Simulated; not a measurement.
A user runs the program on a (100) slab of Ba (cut from a parent of space group no. 229; 4 atoms in the cell) and asks whether the run is sound. The aim is a self-consistent single point with DFT, PBE, plane waves, PAW files.

Cell that was meant: a = 5.0200 Å, b = 5.0200 Å, c = 21.5300 Å, α = 90.00°, β = 90.00°, γ = 90.00°.

Part of the input:

Input:
```yaml
basis:
  ecutwfc: 420.0
kpoints:
  mp_grid: { grid: [1, 1, 1] }
hamiltonian:
  xc: pbe
  pseudopotentials: { paw: { folder: ./paw }, kind: paw }
```

Output, abridged:

```
WARN dft: RAYON_NUM_THREADS=1 ignored (pool sized by the plan → 1); use --threads N
Pseudopotentials: kind: paw
   [... lines left out ...]
Bands: 24, of which v1, the nominal top of the filled ones, is band 20 counted from 1 (19 counted from 0)
Symmetry: 1 space group operations
Space group: P1 (ITA 1), of the structure as read, at distance tolerance 8.2e-5 Å
k-points: 1
Initial density: superposition of atomic densities (neutral atoms: chi_scale 0, normalization atom)
Initial wavefunctions: pseudopotential atomic-orbital guess
Eigensolver: davidson
Functional: x = pbe(κ = 0.804, μ = 0.2195149727645171), c = pbe(β = 0.06672455060314922)
SCF iter   1: F=—  HF=-23802.510976 eV  |F-HF|=—  |Δ(HF+E_count)|=         —  Δρ=9.96e-3  dr2=9.79e0  ethr=3.10e-3  p=0.000 e·Å  D=3.60e-8 V/Å  ΔV_dip=-0.00 eV  dr2_dipole=1.30e0  V_vac-E_F(+/−)=5.06/5.06 eV  ⟨swp⟩=18.0  Hψ=207  notcnv=0
all-band conjugate gradients solve this SCF's bands
efield: sawtooth ramp at fractional position 0.9478 (placed from the atoms, in the widest stretch of the axis that holds none …
   [... lines left out ...]
WARN: efield: at this solve's end the planar-averaged density reaches 6.53e-5 e/Å³ inside the ramp window [0.9014, 0.0943] (bound 1e-5 e/Å³) …
SCF 1 converged in 23 iterations: F = -23802.129752 eV  dr2 = 9.72e-8
Stability not checked (fill_not_monotonic)
Free energy (F): -23802.129752 eV
Internal energy: -23802.111995 eV  (E = F + TS)
E sigma→0 (E₀):  -23802.125313 eV
Entropy (-TS):   -0.017757 eV (-4.439 meV/atom)
Fermi energy:    0.781013 eV
Dipole field:    D = 0.000016 V/Å  (p = 0.000049 e·Å, saw-weighted, corrected)
Work function:   Φ+ = 3.3641 eV   Φ− = 3.3652 eV
Levels:          The Fermi level and band energies are counted from a zero that moves with the ramp; work functions are not
Vacuum region:   at the solve's end the planar-averaged density reaches 6.53e-5 e/Å³ inside the ramp window [0.9014, 0.0943] (bound 1e-5 e/Å³)
--- Forces (eV/Å), atoms counted from 1 ---
  atom   1  Ba    -0.19118915     0.31345115    -0.00464266
  atom   2  Ba     0.10185857    -0.15911438    -0.57699213
  atom   3  Ba    -0.11672128     0.02424118     0.72617520
  atom   4  Ba     0.20605262    -0.17858106    -0.14452658
```

Task: Is anything amiss in this input, and did it matter?

Result: The run is not sound. The fault is a single k-point for a small metallic cell. One k-point cannot sample the Fermi surface of a small cell. To fix it, use a converged k-point mesh. The run converged in 23 iterations without an error; against the sound input the free energy goes down by 1.11 eV/atom and the largest force goes from 0.427 to 0.736 eV/Å.

The sound input it was made from differs as follows (other fixes are possible):
```diff
-  mp_grid: { grid: [1, 1, 1] }
+  mp_grid: { grid: [4, 4, 1] }
```

With that input, the run converged in 13 iterations: free energy E − TS (on the zero of these files) -23797.6737 eV; Fermi level (on the code's own zero) 1.59 eV; largest force (vector length) 0.427 eV/Å (DFT, PBE, plane waves, PAW files). The warning about density inside the ramp window stays (7.75e-5 e/Å³), so it does not come from the k-points; a thicker vacuum is worth a test. The 4 × 4 × 1 mesh was not itself checked against denser ones.

On the sound input: the starting cell has typed, rounded lattice constants, without a prior relaxation at this level. The slab is cut from that crystal, and its faces are unrelaxed. Its atoms were displaced at random.
